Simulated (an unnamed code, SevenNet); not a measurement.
## AlB2-type NbB2: properties by level of theory

| level (code) | equilibrium lattice constant a (Å) | c axis length (Å) |
|---|---|---|
| SevenNet-0 | 3.115 | 3.340 |
| SevenNet-l3i5 | 3.121 | 3.338 |
| LDA (unnamed code) | 3.076 | 3.272 |
| r²SCAN+rVV10 (unnamed code) | 3.101 | 3.314 |

The unnamed code's density-functional and Hartree–Fock values are scalar-relativistic unless marked +SOC, with PAW data made under PBE.

The computed numbers hold no vibrational or temperature effects.

The unnamed code is an electronic-structure program.
